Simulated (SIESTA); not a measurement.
**Short convergence ladders for W (Im-3m, 1 atom in the cell)**

```yaml
crystal:
  lattice:
    - [-1.57210, 1.57210, 1.57210]
    - [1.57210, -1.57210, 1.57210]
    - [1.57210, 1.57210, -1.57210]
  atoms:
    - { symbol: W, position: [0.00000, 0.00000, 0.00000] }
```

Base method: GGA PBE, numerical atomic orbitals DZP, PseudoDojo PBE standard norm-conserving potentials (rewritten from UPF to PSML) (SIESTA 5.4.2).

Base settings: XC.functional = GGA; XC.authors = PBE; potentials = PseudoDojo PBE standard; PAO.BasisSize = DZP; PAO.EnergyShift = 0.005 Ry; MeshCutoff = 350 Ry; kgrid.MonkhorstPack = 7 7 7; OccupationFunction = FD; ElectronicTemperature = 0.1 eV; MaxSCFIterations = 150.

Core times come from one kind of shared machine, to one figure; runs under 30 s give none.

**Shifted k-point meshes**

Only quantities that move along the ladder and can be compared are tabulated.

```tsv
kgrid.MonkhorstPack	free energy less the last step's (meV/atom)	pressure (GPa)	core time / last (rough)
3 3 3 shifted by 0.5 0.5 0.5	287.41	20.64	–
5 5 5 shifted by 0.5 0.5 0.5	98.44	17.27	–
7 7 7 shifted by 0.5 0.5 0.5	-27.44	15.56	–
9 9 9 shifted by 0.5 0.5 0.5	35.70	15.67	0.2
11 11 11 shifted by 0.5 0.5 0.5	-19.28	14.22	0.2
14 14 14 shifted by 0.5 0.5 0.5	-4.12	15.01	0.3
17 17 17 shifted by 0.5 0.5 0.5	-0.71	15.01	0.4
23 23 23 shifted by 0.5 0.5 0.5	0.00	15.03	1
```

Coarsest kgrid.MonkhorstPack that holds the pressure within 0.05 GPa of the last step, with all finer ones: 14 14 14 shifted by 0.5 0.5 0.5, at about 0.3 of the last step's time; the step before is off by 0.81 GPa.

Coarsest kgrid.MonkhorstPack that holds the free energy within 5 meV/atom of the last step, with all finer ones: 14 14 14 shifted by 0.5 0.5 0.5, at about 0.3 of the last step's time; the step before is off by 19 meV/atom.

**The k-point mesh at a smearing width of 0.3 eV**

In this ladder: ElectronicTemperature = 0.3 eV.

Only quantities that move along the ladder and can be compared are tabulated.

| kgrid.MonkhorstPack | free energy less the last step's (meV/atom) | pressure (GPa) | core time / last (rough) |
|---|---|---|---|
| 5 5 5 | -36.18 | 14.66 | – |
| 6 6 6 | -53.31 | 13.87 | – |
| 8 8 8 | 9.08 | 15.89 | – |
| 9 9 9 | -14.22 | 15.00 | – |
| 11 11 11 | 7.18 | 15.81 | 0.1 |
| 16 16 16 | -0.97 | 15.44 | 0.2 |
| 24 24 24 | -0.08 | 15.49 | 0.7 |
| 29 29 29 | 0.00 | 15.50 | 1 |

Coarsest kgrid.MonkhorstPack that holds the free energy within 5 meV/atom of the last step, with all finer ones: 16 16 16, at about 0.2 of the last step's time; the step before is off by 7.2 meV/atom.

Coarsest kgrid.MonkhorstPack that holds the pressure within 1 GPa of the last step, with all finer ones: 8 8 8; the step before is off by 1.6 GPa.

**The width of Methfessel-Paxton smearing**

In this ladder: kgrid.MonkhorstPack = 12 12 12; OccupationFunction = MP; OccupationMPOrder = 1.

Narrow widths need finer meshes than wide ones, and this ladder keeps one mesh. Its differences of about 2 meV/atom are smaller than the mesh error at a similar density above (7.2 meV/atom at 11 11 11 and 0.3 eV), so they can be mesh noise and don't settle which width is converged.

Only quantities that move along the ladder and can be compared are tabulated; pressure and forces are left out, as mesh noise rules them at narrow widths.

```tsv
ElectronicTemperature	free energy less the last step's (meV/atom)
0.5 eV	-2.34
0.3 eV	-2.17
0.2 eV	-1.42
0.1 eV	-0.49
0.05 eV	0.00
```

On the base run: the starting cell has typed, rounded lattice constants, without a prior relaxation at this level. Its lattice was rescaled by up to half a per cent. Spin polarisation is off. Values carry the incompleteness of an atom-centred basis. In the base run, with a pressure of about 16 GPa the cell is away from its equilibrium volume at this level.

Left out of this page: 2 runs of the series outside the window shown, repeating another row's setting, or not comparable; 1 run of the series unsound by tests on forces, stress, charge or solver warnings.
